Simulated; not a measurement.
An input (r2SCAN, PAW, cutoff 500 eV, no spin-orbit coupling):

Input:
```yaml
crystal:
  lattice:
    - [0, 3.484456232, 3.484456232]
    - [3.484456232, 0, 3.484456232]
    - [3.484456232, 3.484456232, 0]
  atoms:
    - { symbol: Ba, position: [0, 0, 0] }
    - { symbol: I, position: [0.5, 0.5, 0.5] }
basis: { ecutwfc: 500, ecutrho_ratio: 4, xc_grid: 4, fft_grid_basis: typed }
kpoints: { mp_grid: { grid: [12, 12, 12] } }
hamiltonian:
  xc: r2scan
  dispersion: none
  pseudopotentials: { kind: paw }
scf: { occupations: { method: fermi_dirac, width: 0.05 }, convergence: { dr2_threshold: 0.0000000002 } }
output: { forces: true, stress: true }
checkpoint: { write: state.ck, write_every: 1000 }
```

**Question.** Which symmetry and how many k-points will the program report, and about how many plane waves at Γ?

**Answer.** Space group Fm-3m (ITA 225) with 48 operations, k-points 72 of 1728, and 2109 plane waves at Γ.

Whether these cells are dynamically stable was not tested. All final runs are without spin polarisation. An odd electron count without spin: BaI. The cell was made from BaTe by this change: Te → I; the result is a hypothetical phase, not in the database extracts checked.
